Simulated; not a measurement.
# Point defect Al_Ga in zinc-blende GaAs

The numbers are results of PBE, PAW (plane waves to 420 eV), not measurements. Cell and caveats: 64-site cell; 2×2×2 shifted k-points; start: the Ga site; the functional strongly underestimates the host's gap; not converged in cell size.

Neighbours after relaxation, in Å: of the Al atom: As 2.48, As 2.48, As 2.48, As 2.48.

Formation energies E_f are those of the neutral cell. Chemical conditions: As-rich (Δμ(Ga) = -0.70 eV, Δμ(Al) = -0.97 eV, bounded by zinc-blende AlAs; only phases computed here count, gases as isolated molecules at 0 K); Ga-rich (Δμ(Ga) = 0.00 eV, Δμ(Al) = -0.27 eV, bounded by zinc-blende AlAs; only phases computed here count, gases as isolated molecules at 0 K). Reference phases: Al: fcc Al, Ga: alpha gallium.

| charge | moment (μB) | largest move off a lattice site (Å) | E_f, As-rich (eV) | E_f, Ga-rich (eV) |
|---|---|---|---|---|
| 0 | not spin-polarised | 0.01 | 0.02 | 0.02 |
